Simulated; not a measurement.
Start from PbSe in the rock salt structure (space group Fm-3m, No. 225; a = 6.102 Å). Axes: x, y, z lie along the cube axes.

Computed with PBEsol (plane waves to 420 eV, PAW, no SOC).

The change: every lattice vector is shortened by 3.00 %, atoms relaxed at fixed cell.

Predict the stress tensor and what it implies for the stiffness.

Stress of the strained cell less that of the base (GPa, compression positive):
```
   5.96    0.00    0.00
   0.00    5.96    0.00
   0.00    0.00    5.96
```

Then B = −ΔP/(ΔV/V₀) with ΔV/V₀ = -0.0873 gives secant stiffness values (nonlinear terms included at this strain): B ≈ 68 GPa.

As a check, the harmonic strain energy −½ V₀ Δσ:ε is 48 meV/atom; the computed energy rise is 43 meV/atom.

No phonon test of stability was made.

The program is a code for electronic structure.
